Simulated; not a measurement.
This concerns the energy of the reaction as written. Reaction: 4 C (graphite) + H2 (gas) → cell A. Negative: the products are lower in energy.

Cell A: a slab of C (diamond, Fd-3m) cut along (111), 6 atoms, hexagonal cell of 2.52 Å (5.5 Å²), symmetry P-3m1, 4.7 Å thick under 16 Å of vacuum, in-plane vectors held at the crystal's; planes from bottom to top: H | C × 4 | H; added, foreign or displaced atoms, above the top plane and below the bottom plane: two times H bound to 1 C at 1.11 Å; spin state with PBE: run without spin, k-point mesh 13×13×1.
```xyz
6
Lattice="2.5152 0.0000 0.0000 -1.2576 2.1782 0.0000 0.0000 0.0000 20.7719" Properties=species:S:1:pos:R:3 pbc="T T T"
H      0.0000     0.0000     8.0134
C      0.0000     0.0000     9.1215
C      0.0000     1.4521     9.6081
C      0.0000     1.4521    11.1638
C      1.2576     0.7261    11.6504
H      1.2576     0.7261    12.7584
```

Reference: C (graphite, P6₃/mmc), 4 atoms in the cell, k-point mesh 18×18×6 on the run's own vectors. Conventional cell: a = 2.4650 Å, b = 2.4650 Å, c = 6.7411 Å, α = 90.00°, β = 90.00°, γ = 120.00°.

Reference: an isolated H2 molecule (singlet) in a box of 11 × 11 × 13 Å.

All numbers come from an electronic-structure code, plane waves with PAW, its PAW set soft_1, cutoff 420 eV, 500 eV for r2SCAN. The structures are at rest with PBE+D3(BJ), within the held lattices; other levels are single points on them. HSE06 runs on coarser k-point meshes, mended by the PBE difference between the two meshes. Some cells are metallic or hold partly filled levels, where a hybrid on a coarse mesh is less sure. Neutral cells; Fermi-Dirac smearing of at most 0.05 eV in the solids, energies taken to zero width. The lattices are those relaxed with PBE+D3(BJ), so at other levels the solids can be strained, which adds to the spread. A dispersion term (D3(BJ), or D4 for r2SCAN) was computed beside these levels and is taken off wherever the name lacks it. Nuclei at rest; no vibrational terms. The structures are the rest points that the relaxations reached, not proven lowest. Values are for these cell sizes. Cell A has symmetry P-3m1 and got no random move, so less symmetric positions, which may lie lower, weren't tried.

**Question.** Estimate the value that r2SCAN returns for this input.

**Answer.** -0.21 eV, for 4 C (graphite) + H2 (gas) → cell A.

**Question.** How does the value move with the functional?

**Answer.** 
```tsv
Level	value (eV)	less r2SCAN
PBE	-0.17	0.04
PBE+D3(BJ)	-0.17	0.04
r2SCAN+D4	-0.17	0.04
HSE06	-0.47	-0.26
```

The levels span 0.30 eV, from HSE06 (-0.47) to PBE (-0.17).
